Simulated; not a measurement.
A calculation on Ta2Si (I4/mcm, No. 140, 6 atoms in the cell; start mp-2783) returned lattice constant a 6.168 Å, lattice parameter c 5.053 Å, cohesive energy 7.47 eV/atom.

Question: Which level of theory produced these numbers?
(A) PBE-D3(BJ)
(B) PBEsol
(C) LDA
(D) r²SCAN

Answer: D, r²SCAN

The others give: LDA 6.090 Å, 5.015 Å, 8.73 eV/atom; PBE-D3(BJ) 6.133 Å, 5.035 Å, 8.12 eV/atom; PBEsol 6.135 Å, 5.044 Å, 8.22 eV/atom.

Unless a cell is named, each level is at its own relaxed cell (LDA 15.50, PBE-D3(BJ) 15.78, PBEsol 15.82, r²SCAN 16.02 Å³/atom).

Caveats: the relaxation could not lower the start's symmetry, so the cell can be a saddle point above a distorted one (LDA, PBE-D3(BJ), PBEsol, r²SCAN). The program's density-functional and Hartree–Fock values are scalar-relativistic unless marked +SOC, with PAW data made under PBE.

A start named mp-… is a Materials Project structure, which need not be a measured phase.
